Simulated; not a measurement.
Starting geometry of a relaxation of a model of amorphous titania (Ti₂₄O₄₈), as a machine-learned potential (CHGNet) and a short ab initio anneal left it, thermal displacements included (the thermostat lags, so the frame can be far hotter than the set 300 K). It is a model cell: composition and starting density were chosen by hand, and all elements were melted together.

```
TiO2
1.0
    9.83280     0.00000     0.00000
    0.00000     9.83280     0.00000
    0.00000     0.00000     9.83280
Ti O
24 48
Direct
  0.62193   0.84080   0.89276
  0.29777   0.82816   0.38510
  0.06484   0.96333   0.86973
  0.08652   0.42569   0.94158
  0.31128   0.17972   0.88063
  0.60658   0.09785   0.06996
  0.36310   0.51958   0.73682
  0.26414   0.60530   0.18390
  0.50832   0.22014   0.67148
  0.96608   0.15311   0.14837
  0.49095   0.05339   0.37522
  0.79079   0.15507   0.75521
  0.70575   0.31558   0.23848
  0.10590   0.26662   0.64535
  0.68699   0.85602   0.53019
  0.91158   0.66182   0.02944
  0.01879   0.98550   0.45594
  0.34171   0.90781   0.06935
  0.38480   0.85852   0.71006
  0.38117   0.38252   0.42253
  0.70750   0.52412   0.52154
  0.43091   0.43044   0.06720
  0.94684   0.54234   0.31401
  0.70178   0.49286   0.85754
  0.28059   0.39335   0.96776
  0.88979   0.36366   0.26688
  0.76951   0.16191   0.15214
  0.93704   0.00970   0.76325
  0.44041   0.07800   0.75646
  0.41427   0.89869   0.51400
  0.66721   0.11827   0.62403
  0.49990   0.52031   0.86136
  0.43873   0.82802   0.89451
  0.62246   0.40380   0.38658
  0.01706   0.06938   0.29878
  0.11692   0.11211   0.56115
  0.74773   0.57898   0.70246
  0.43769   0.20023   0.49125
  0.22117   0.94140   0.73597
  0.62911   0.38027   0.08294
  0.64350   0.96916   0.38073
  0.20387   0.34560   0.48833
  0.51746   0.93234   0.12099
  0.14156   0.19876   0.82010
  0.22747   0.03912   0.99102
  0.21786   0.79916   0.13977
  0.00546   0.78892   0.91763
  0.59308   0.83046   0.70604
  0.12350   0.57710   0.30988
  0.71083   0.69693   0.96997
  0.69333   0.31786   0.79178
  0.87516   0.48307   0.94081
  0.11524   0.82607   0.43144
  0.55683   0.17566   0.25361
  0.15346   0.45810   0.75357
  0.34436   0.42850   0.23381
  0.32588   0.99731   0.26914
  0.94597   0.04276   0.01454
  0.09410   0.57945   0.04997
  0.92387   0.26634   0.67311
  0.67663   0.02609   0.90928
  0.40962   0.59914   0.06822
  0.46789   0.48404   0.55870
  0.37560   0.69446   0.31588
  0.33343   0.68582   0.69972
  0.85122   0.89997   0.48124
  0.87777   0.56189   0.47971
  0.84501   0.65643   0.19673
  0.04375   0.29086   0.05785
  0.63097   0.68689   0.48787
  0.38493   0.31945   0.76487
  0.45074   0.17341   0.01225
```

Calculation: PBE, scalar-relativistic without spin-orbit coupling (plane waves to 420 eV, PAW). Sampling: the zone centre alone; Fermi-Dirac width 0.02 eV; no spin polarisation. The cell may change its shape at fixed volume.

Bonds are counted up to Ti-Ti 3.12 Å, Ti-O 2.60 Å, O-O 1.58 Å. Two cations that share two anions don't count as bonded, nor two that share one unless they lie closer than Ti-Ti 3.04 Å.

What does the relaxation do?

The energy falls by 141 meV/atom in 35 steps, and the largest force component goes from 4.08 to 0.015 eV/Å. The calculation finished and met its thresholds. Stress components of up to 1.7 GPa stay. Mean coordination at one set of cut-offs (metal atoms count anions alone where O, N, F or Cl are present): Ti 5.12 to 5.33, O 2.56 to 2.67.

Which 12 atoms move most, and how (Å, apart from the cell's own change and a common shift)?


```
atom     dx     dy     dz
----  -----  -----  -----
O64   -0.18  -0.68   0.60
O42    0.38   0.63   0.52
Ti7   -0.45  -0.20  -0.61
O57    0.59  -0.49  -0.07
O66    0.20   0.08   0.67
O46    0.07  -0.23   0.62
O58    0.46  -0.33   0.33
O49   -0.20  -0.59   0.11
O43    0.35  -0.30  -0.42
Ti18   0.20  -0.55   0.06
O45    0.42  -0.39   0.04
O72    0.31   0.36  -0.26
```
